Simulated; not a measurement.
A 144-atom cell of Cu on the Ti site in TiB2 (P6/mmm), charge 0, off equilibrium (a step of a relaxation). All values below come from PBE, PAW (plane waves to 420 eV). 4×4×4 Γ-centred k-points, no spin polarisation. The relaxation began from host sites. No random moves were made, so the site's symmetry is held.

```
144
Lattice="12.128 0.000 0.000 -6.064 10.503 0.000 0.000 0.000 9.673" Properties=species:S:1:pos:R:3 pbc="T T T"
Cu     0.000     0.000     0.000
B      0.000     1.750     1.612
B      1.516     0.875     1.612
Ti     0.000     0.000     3.224
B      0.000     1.750     4.836
B      1.516     0.875     4.836
Ti     0.000     0.000     6.448
B      0.000     1.750     8.060
B      1.516     0.875     8.060
Ti    -1.516     2.626     0.000
B     -1.516     4.376     1.612
B      0.000     3.501     1.612
Ti    -1.516     2.626     3.224
B     -1.516     4.376     4.836
B      0.000     3.501     4.836
Ti    -1.516     2.626     6.448
B     -1.516     4.376     8.060
B      0.000     3.501     8.060
Ti    -3.032     5.252     0.000
B     -3.032     7.002     1.612
B     -1.516     6.127     1.612
Ti    -3.032     5.252     3.224
B     -3.032     7.002     4.836
B     -1.516     6.127     4.836
Ti    -3.032     5.252     6.448
B     -3.032     7.002     8.060
B     -1.516     6.127     8.060
Ti    -4.548     7.877     0.000
B     -4.548     9.628     1.612
B     -3.032     8.753     1.612
Ti    -4.548     7.877     3.224
B     -4.548     9.628     4.836
B     -3.032     8.753     4.836
Ti    -4.548     7.877     6.448
B     -4.548     9.628     8.060
B     -3.032     8.753     8.060
Ti     3.032     0.000     0.000
B      3.032     1.750     1.612
B      4.548     0.875     1.612
Ti     3.032     0.000     3.224
B      3.032     1.750     4.836
B      4.548     0.875     4.836
Ti     3.032     0.000     6.448
B      3.032     1.750     8.060
B      4.548     0.875     8.060
Ti     1.516     2.626     0.000
B      1.516     4.376     1.612
B      3.032     3.501     1.612
Ti     1.516     2.626     3.224
B      1.516     4.376     4.836
B      3.032     3.501     4.836
Ti     1.516     2.626     6.448
B      1.516     4.376     8.060
B      3.032     3.501     8.060
Ti     0.000     5.252     0.000
B      0.000     7.002     1.612
B      1.516     6.127     1.612
Ti     0.000     5.252     3.224
B      0.000     7.002     4.836
B      1.516     6.127     4.836
Ti     0.000     5.252     6.448
B      0.000     7.002     8.060
B      1.516     6.127     8.060
Ti    -1.516     7.877     0.000
B     -1.516     9.628     1.612
B      0.000     8.753     1.612
Ti    -1.516     7.877     3.224
B     -1.516     9.628     4.836
B      0.000     8.753     4.836
Ti    -1.516     7.877     6.448
B     -1.516     9.628     8.060
B      0.000     8.753     8.060
Ti     6.064     0.000     0.000
B      6.064     1.750     1.612
B      7.580     0.875     1.612
Ti     6.064     0.000     3.224
B      6.064     1.750     4.836
B      7.580     0.875     4.836
Ti     6.064     0.000     6.448
B      6.064     1.750     8.060
B      7.580     0.875     8.060
Ti     4.548     2.626     0.000
B      4.548     4.376     1.612
B      6.064     3.501     1.612
Ti     4.548     2.626     3.224
B      4.548     4.376     4.836
B      6.064     3.501     4.836
Ti     4.548     2.626     6.448
B      4.548     4.376     8.060
B      6.064     3.501     8.060
Ti     3.032     5.252     0.000
B      3.032     7.002     1.612
B      4.548     6.127     1.612
Ti     3.032     5.252     3.224
B      3.032     7.002     4.836
B      4.548     6.127     4.836
Ti     3.032     5.252     6.448
B      3.032     7.002     8.060
B      4.548     6.127     8.060
Ti     1.516     7.877     0.000
B      1.516     9.628     1.612
B      3.032     8.753     1.612
Ti     1.516     7.877     3.224
B      1.516     9.628     4.836
B      3.032     8.753     4.836
Ti     1.516     7.877     6.448
B      1.516     9.628     8.060
B      3.032     8.753     8.060
Ti     9.096     0.000     0.000
B      9.096     1.750     1.612
B     10.612     0.875     1.612
Ti     9.096     0.000     3.224
B      9.096     1.750     4.836
B     10.612     0.875     4.836
Ti     9.096     0.000     6.448
B      9.096     1.750     8.060
B     10.612     0.875     8.060
Ti     7.580     2.626     0.000
B      7.580     4.376     1.612
B      9.096     3.501     1.612
Ti     7.580     2.626     3.224
B      7.580     4.376     4.836
B      9.096     3.501     4.836
Ti     7.580     2.626     6.448
B      7.580     4.376     8.060
B      9.096     3.501     8.060
Ti     6.064     5.252     0.000
B      6.064     7.002     1.612
B      7.580     6.127     1.612
Ti     6.064     5.252     3.224
B      6.064     7.002     4.836
B      7.580     6.127     4.836
Ti     6.064     5.252     6.448
B      6.064     7.002     8.060
B      7.580     6.127     8.060
Ti     4.548     7.877     0.000
B      4.548     9.628     1.612
B      6.064     8.753     1.612
Ti     4.548     7.877     3.224
B      4.548     9.628     4.836
B      6.064     8.753     4.836
Ti     4.548     7.877     6.448
B      4.548     9.628     8.060
B      6.064     8.753     8.060
```

Which atoms (counted from 1) feel the largest forces, and how much energy is released by the end of this relaxation?


```
atom    Fx    Fy     Fz  size (eV/Å)
----  ----  ----  -----  -----------
Ti4   0.00  0.00   0.33         0.33
Ti7   0.00  0.00  -0.33         0.33
```
Relaxation lowers the energy by 0.032 eV.
